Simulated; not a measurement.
Start of a relaxation of Al-slab on CeO2(111)-slab (a run towards one local minimum of the spacing) (layers strained to one cell):

```yaml
crystal:
  lattice:
    - [7.48783, 0.00000, 0.00000]
    - [-3.74391, 6.48465, 0.00000]
    - [0.00000, 0.00000, 35.02900]
  atoms:
    - { symbol: O, position: [0.00000, 0.00000, 0.25693] }
    - { symbol: O, position: [0.00000, 0.50000, 0.25693] }
    - { symbol: O, position: [0.50000, 0.00000, 0.25693] }
    - { symbol: O, position: [0.50000, 0.50000, 0.25693] }
    - { symbol: Ce, position: [0.16667, 0.33333, 0.27939] }
    - { symbol: Ce, position: [0.16667, 0.83333, 0.27939] }
    - { symbol: Ce, position: [0.66667, 0.33333, 0.27939] }
    - { symbol: Ce, position: [0.66667, 0.83333, 0.27939] }
    - { symbol: O, position: [0.33333, 0.16667, 0.30184] }
    - { symbol: O, position: [0.33333, 0.66667, 0.30184] }
    - { symbol: O, position: [0.83333, 0.16667, 0.30184] }
    - { symbol: O, position: [0.83333, 0.66667, 0.30184] }
    - { symbol: O, position: [0.16667, 0.33333, 0.34676] }
    - { symbol: O, position: [0.16667, 0.83333, 0.34676] }
    - { symbol: O, position: [0.66667, 0.33333, 0.34676] }
    - { symbol: O, position: [0.66667, 0.83333, 0.34676] }
    - { symbol: Ce, position: [0.33333, 0.16667, 0.36921] }
    - { symbol: Ce, position: [0.33333, 0.66667, 0.36921] }
    - { symbol: Ce, position: [0.83333, 0.16667, 0.36921] }
    - { symbol: Ce, position: [0.83333, 0.66667, 0.36921] }
    - { symbol: O, position: [0.00000, 0.00000, 0.39167] }
    - { symbol: O, position: [0.00000, 0.50000, 0.39167] }
    - { symbol: O, position: [0.50000, 0.00000, 0.39167] }
    - { symbol: O, position: [0.50000, 0.50000, 0.39167] }
    - { symbol: O, position: [0.33333, 0.16667, 0.43658] }
    - { symbol: O, position: [0.33333, 0.66667, 0.43658] }
    - { symbol: O, position: [0.83333, 0.16667, 0.43658] }
    - { symbol: O, position: [0.83333, 0.66667, 0.43658] }
    - { symbol: Ce, position: [0.00000, 0.00000, 0.45904] }
    - { symbol: Ce, position: [0.00000, 0.50000, 0.45904] }
    - { symbol: Ce, position: [0.50000, 0.00000, 0.45904] }
    - { symbol: Ce, position: [0.50000, 0.50000, 0.45904] }
    - { symbol: O, position: [0.16667, 0.33333, 0.48150] }
    - { symbol: O, position: [0.16667, 0.83333, 0.48150] }
    - { symbol: O, position: [0.66667, 0.33333, 0.48150] }
    - { symbol: O, position: [0.66667, 0.83333, 0.48150] }
    - { symbol: Al, position: [0.23809, 0.04762, 0.54430] }
    - { symbol: Al, position: [0.38095, 0.47619, 0.54430] }
    - { symbol: Al, position: [0.52381, 0.90476, 0.54430] }
    - { symbol: Al, position: [0.66667, 0.33333, 0.54430] }
    - { symbol: Al, position: [0.80952, 0.76190, 0.54430] }
    - { symbol: Al, position: [0.95238, 0.19048, 0.54430] }
    - { symbol: Al, position: [0.09524, 0.61905, 0.54430] }
    - { symbol: Al, position: [0.04762, 0.80952, 0.61056] }
    - { symbol: Al, position: [0.19048, 0.23809, 0.61056] }
    - { symbol: Al, position: [0.33333, 0.66667, 0.61056] }
    - { symbol: Al, position: [0.47619, 0.09524, 0.61056] }
    - { symbol: Al, position: [0.61905, 0.52381, 0.61056] }
    - { symbol: Al, position: [0.76191, 0.95238, 0.61056] }
    - { symbol: Al, position: [0.90476, 0.38095, 0.61056] }
    - { symbol: Al, position: [0.00000, 0.00000, 0.67682] }
    - { symbol: Al, position: [0.14286, 0.42857, 0.67682] }
    - { symbol: Al, position: [0.28571, 0.85714, 0.67682] }
    - { symbol: Al, position: [0.42857, 0.28571, 0.67682] }
    - { symbol: Al, position: [0.57143, 0.71429, 0.67682] }
    - { symbol: Al, position: [0.71429, 0.14286, 0.67682] }
    - { symbol: Al, position: [0.85714, 0.57143, 0.67682] }
    - { symbol: Al, position: [0.23809, 0.04762, 0.74308] }
    - { symbol: Al, position: [0.38095, 0.47619, 0.74308] }
    - { symbol: Al, position: [0.52381, 0.90476, 0.74308] }
    - { symbol: Al, position: [0.66667, 0.33333, 0.74308] }
    - { symbol: Al, position: [0.80952, 0.76190, 0.74308] }
    - { symbol: Al, position: [0.95238, 0.19048, 0.74308] }
    - { symbol: Al, position: [0.09524, 0.61905, 0.74308] }
```

The numbers are results of PBE+D3(BJ) (plane waves to 420 eV, PAW), not measurements. No spin–orbit coupling; the runs are not spin-polarised; cerium has no Hubbard term. Its k-point mesh 5×5×1, Fermi–Dirac width 0.05 eV. A dipole correction is on.

Held fixed: the whole cell; x and y of atoms 51, 52, 53, 54, 55, 56, 57, 58, 59, 60, 61, 62, 63, 64 are held; free forces relaxed under 0.02 eV/Å.

Task: What does it relax into, and how much energy is released?

Result: The energy falls by 2.373 eV, and the end has space group P3, which the start had and the run cannot lower; the largest move of an atom within the cell is 0.786 Å (O34).

```yaml
crystal:
  lattice:
    - [7.48783, 0.00000, 0.00000]
    - [-3.74391, 6.48465, 0.00000]
    - [0.00000, 0.00000, 35.02900]
  atoms:
    - { symbol: O, position: [0.00000, 0.00000, 0.25165] }
    - { symbol: O, position: [0.99956, 0.49978, 0.25180] }
    - { symbol: O, position: [0.50023, 0.00044, 0.25180] }
    - { symbol: O, position: [0.50022, 0.49977, 0.25180] }
    - { symbol: Ce, position: [0.16677, 0.33353, 0.27517] }
    - { symbol: Ce, position: [0.16676, 0.83323, 0.27517] }
    - { symbol: Ce, position: [0.66667, 0.33333, 0.27533] }
    - { symbol: Ce, position: [0.66647, 0.83324, 0.27517] }
    - { symbol: O, position: [0.33214, 0.16607, 0.29978] }
    - { symbol: O, position: [0.33333, 0.66667, 0.29959] }
    - { symbol: O, position: [0.83393, 0.16608, 0.29978] }
    - { symbol: O, position: [0.83392, 0.66786, 0.29978] }
    - { symbol: O, position: [0.16765, 0.33530, 0.34503] }
    - { symbol: O, position: [0.16765, 0.83235, 0.34503] }
    - { symbol: O, position: [0.66667, 0.33333, 0.34450] }
    - { symbol: O, position: [0.66470, 0.83235, 0.34503] }
    - { symbol: Ce, position: [0.33235, 0.16607, 0.36679] }
    - { symbol: Ce, position: [0.33333, 0.66667, 0.36734] }
    - { symbol: Ce, position: [0.83393, 0.16628, 0.36679] }
    - { symbol: Ce, position: [0.83372, 0.66765, 0.36679] }
    - { symbol: O, position: [0.00000, 0.00000, 0.39330] }
    - { symbol: O, position: [0.99560, 0.49799, 0.39416] }
    - { symbol: O, position: [0.50239, 0.00440, 0.39416] }
    - { symbol: O, position: [0.50201, 0.49761, 0.39416] }
    - { symbol: O, position: [0.32202, 0.16016, 0.44215] }
    - { symbol: O, position: [0.33333, 0.66667, 0.44020] }
    - { symbol: O, position: [0.83984, 0.16186, 0.44215] }
    - { symbol: O, position: [0.83814, 0.67798, 0.44215] }
    - { symbol: Ce, position: [0.00000, 0.00000, 0.46026] }
    - { symbol: Ce, position: [0.99815, 0.49979, 0.45882] }
    - { symbol: Ce, position: [0.50165, 0.00185, 0.45882] }
    - { symbol: Ce, position: [0.50021, 0.49835, 0.45882] }
    - { symbol: O, position: [0.17483, 0.36589, 0.50304] }
    - { symbol: O, position: [0.19106, 0.82517, 0.50304] }
    - { symbol: O, position: [0.66667, 0.33333, 0.48605] }
    - { symbol: O, position: [0.63411, 0.80894, 0.50304] }
    - { symbol: Al, position: [0.23559, 0.03047, 0.54331] }
    - { symbol: Al, position: [0.36582, 0.45296, 0.54599] }
    - { symbol: Al, position: [0.54704, 0.91286, 0.54599] }
    - { symbol: Al, position: [0.66667, 0.33333, 0.53804] }
    - { symbol: Al, position: [0.79487, 0.76441, 0.54331] }
    - { symbol: Al, position: [0.96953, 0.20513, 0.54331] }
    - { symbol: Al, position: [0.08714, 0.63418, 0.54599] }
    - { symbol: Al, position: [0.04832, 0.81174, 0.60994] }
    - { symbol: Al, position: [0.18826, 0.23658, 0.60994] }
    - { symbol: Al, position: [0.33333, 0.66667, 0.60856] }
    - { symbol: Al, position: [0.47800, 0.09772, 0.60972] }
    - { symbol: Al, position: [0.61972, 0.52200, 0.60972] }
    - { symbol: Al, position: [0.76342, 0.95168, 0.60994] }
    - { symbol: Al, position: [0.90228, 0.38028, 0.60972] }
    - { symbol: Al, position: [0.00000, 0.00000, 0.67521] }
    - { symbol: Al, position: [0.14286, 0.42857, 0.67432] }
    - { symbol: Al, position: [0.28571, 0.85714, 0.67432] }
    - { symbol: Al, position: [0.42857, 0.28571, 0.67503] }
    - { symbol: Al, position: [0.57143, 0.71429, 0.67432] }
    - { symbol: Al, position: [0.71429, 0.14286, 0.67503] }
    - { symbol: Al, position: [0.85714, 0.57143, 0.67503] }
    - { symbol: Al, position: [0.23810, 0.04762, 0.74139] }
    - { symbol: Al, position: [0.38095, 0.47619, 0.74141] }
    - { symbol: Al, position: [0.52381, 0.90476, 0.74141] }
    - { symbol: Al, position: [0.66667, 0.33333, 0.74148] }
    - { symbol: Al, position: [0.80952, 0.76190, 0.74139] }
    - { symbol: Al, position: [0.95238, 0.19048, 0.74139] }
    - { symbol: Al, position: [0.09524, 0.61905, 0.74141] }
```
